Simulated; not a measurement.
## BeSe: strain along the normal

BeSe (zinc blende, F-43m, 16.403 Å³/atom at rest) under an equal strain ε in the (001) plane with the normal axis free, as in a coherent film. LDA in a plane-wave DFT program (PAW, default set), 420 eV, 11×11×11 Γ-centred mesh, Fermi-Dirac smearing 0.05 eV; ions are relaxed within the symmetry of each cell.

Here s stands for strain and y for normal strain.

| strain (%) | normal strain (%) |
|---|---|
| -3.00 | ? |
| -1.50 | 1.21 |
| -1.00 | 0.81 |
| -0.50 | 0.40 |
| 0.00 | 0.00 |
| 0.50 | -0.42 |
| 1.00 | -0.83 |
| 1.50 | -1.26 |

Taking a straight line for y over the 7 complete rows: Means: s 0, y -0.013. About the means, the sum of products is -5.7550 and the sum of squares of s is 7.0000; the slope is their ratio. Least squares gives y = -0.013 - 0.8221·s. Residuals (row less fit): -0.010, 0.001, 0.002, 0.013, 0.004, 0.005, -0.014; standard error 0.010 (degrees of freedom: 5). The slope, -0.82 ± 0.00, is the elastic response of the normal axis, −2C12/C11 for this plane.

**Question.** What does the fit predict for y at s = -3.00, and how far is the calculated value from it?

**Answer.** y = -0.013 - 0.8221 × (-3.0) = 2.453%. The calculation gives 2.39%, 0.063% below the prediction (1.7 % of the range of y in the table). The row lies outside the fitted rows, so this is an extrapolation. From the scatter of the fitted rows alone, a prediction at this place has a standard error of 0.016%, so the miss is 3.9 times that.

One order more, fitted to all 13 runs of the series, follows each within 0.01, so the miss is the next term of a smooth law. Rows are the converged runs of the series near zero and its far end; series whose fitted rows scatter by over a few per cent of the range, as at a crossing or softening among them, aren't shown in this form. Most that stay on the fit to the last digits aren't either.
